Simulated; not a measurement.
NiBr₂ (R-3m, No. 166), treated with PBE-D3(BJ) (plane waves, PAW).

Numerical settings: plane-wave cutoff 500 eV, spin-polarised start, scalar-relativistic PAW data made under PBE.

Computed at the level's own relaxed cell.

Problem. Give the computed equilibrium volume per atom, lattice constant a and c axis length.

Solution. 
* **equilibrium volume per atom**: 23.18 Å³/atom
* **lattice constant a**: 3.640 Å
* **c axis length**: 18.180 Å

Note: the magnetic order was assumed, not searched for or taken from measurement.

Static lattice: no zero-point or thermal effects.
